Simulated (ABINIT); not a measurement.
Worked example: self-consistent single point of Li₂CN₂ (I4/mmm, 5 atoms in the cell) in ABINIT.

Method: LDA (PW92), PAW (JTH v2.0 LDA PAW) (plane waves; ABINIT 10.0.3).

```
CELL_PARAMETERS angstrom
     -1.81801     1.81801     4.35220
      1.81801    -1.81801     4.35220
      1.81801     1.81801    -4.35220
ATOMIC_POSITIONS crystal
  Li 0.25000 0.75000 0.50000
  Li 0.75000 0.25000 0.50000
  C  0.00000 0.00000 0.00000
  N  0.14128 0.14128 0.00000
  N  0.85872 0.85872 0.00000
```

Reference input (self-consistent single point, DFT, LDA (PW92), plane waves, PAW (JTH v2.0 LDA PAW)): pseudos = [Li.LDA_PW-JTH.xml, C.LDA_PW-JTH.xml, N.LDA_PW-JTH.xml]; ecut = 26 Ha; pawecutdg = 52 Ha; pawxcdev = 0; occopt = 1; ngkpt = 7 7 7; nshiftk = 1; shiftk = 0 0 0; potentials = JTH v2.0 LDA PAW; nband = 12; kptopt = 1; nstep = 100. This run's input differs from it in these lines:

```diff
@@ -25,3 +25,3 @@
 kptopt 1
-ngkpt 7 7 7
+ngkpt 5 5 5
 nshiftk 1
```

Log, with long lists cut:

```
--- !BeginCycle
solver: {iscf: 17, nstep: 100, nline: 4, wfoptalg: 10, }
tolerances: {tolvrs: 1.00E-10, }
...

     iter   Etot(hartree)      deltaE(h)  residm     nres2
 ETOT  1  -40.799546629069    -4.080E+01 9.207E-01 9.604E+01
 ETOT  2  -40.802465927767    -2.919E-03 7.290E-03 2.702E+01
 ETOT  3  -40.784178681541     1.829E-02 3.480E-03 1.828E+00
 ETOT  4  -40.781163248252     3.015E-03 2.048E-03 3.315E-01
 ETOT  5  -40.781032224333     1.310E-04 1.440E-03 6.052E-02
   [... 4 lines left out ...]
 ETOT 10  -40.781081057911    -2.824E-09 4.237E-04 1.243E-07
 ETOT 11  -40.781081057930    -1.938E-11 6.948E-04 5.297E-09
 ETOT 12  -40.781081057934    -3.617E-12 3.187E-04 5.585E-10
 ETOT 13  -40.781081057934     3.055E-13 2.884E-04 3.940E-11
 At SCF step   13       nres2   =  3.94E-11 < tolvrs=  1.00E-10 =>converged.

 Cartesian components of stress tensor (hartree/bohr^3)
  sigma(1 1)=  7.01352928E-05  sigma(3 2)=  0.00000000E+00
  sigma(2 2)=  7.01352928E-05  sigma(3 1)=  0.00000000E+00
  sigma(3 3)=  1.14658222E-04  sigma(2 1)=  0.00000000E+00

 ----iterations are completed or convergence reached----

 reduced coordinates (array xred) for    5 atoms
       0.250000000000      0.750000000000      0.500000000000
       0.750000000000      0.250000000000      0.500000000000
       0.000000000000      0.000000000000      0.000000000000
       0.141280000000      0.141280000000      0.000000000000
       0.858720000000      0.858720000000      0.000000000000
 cartesian forces (eV/Angstrom) at end:
    1     -0.00000000000000    -0.00000000000000    -0.00000000000000
   [... lines left out ...]
 Fermi (or HOMO) energy (hartree) =   0.00354   Average Vxc (hartree)=  -0.32472
 Fermi (or HOMO) energy (eV) =   0.09645   Average Vxc (eV)=  -8.83609
   [... lines left out ...]
local_psp           : -3.83899493874585E+01
total_energy        : -4.07810809914525E+01
total_energy_eV     : -1.10970964908416E+03
...

-Cartesian components of stress tensor (GPa)         [Pressure= -2.5001E+00 GPa]
- sigma(1 1)=  2.06345121E+00  sigma(3 2)=  0.00000000E+00
- sigma(2 2)=  2.06345121E+00  sigma(3 1)=  0.00000000E+00
- sigma(3 3)=  3.37336080E+00  sigma(2 1)=  0.00000000E+00

 Calculation completed.
```

The run converged in 13 iterations. Against the reference run the free energy is nearly the same (within 1 meV/atom), the pressure stays at -2.50 GPa, the largest force stays at 0.159 eV/Å and the gap on the mesh goes from 3.443 to 3.502 eV.

The starting cell comes from a database of computed structures (which also holds hypothetical and non-ambient phases and stackings), without a prior relaxation at this level. Another mesh or the band path of this cell gives a smaller gap, so this value is not converged in the mesh.

Cost on one core of a shared machine: roughly 30 s.
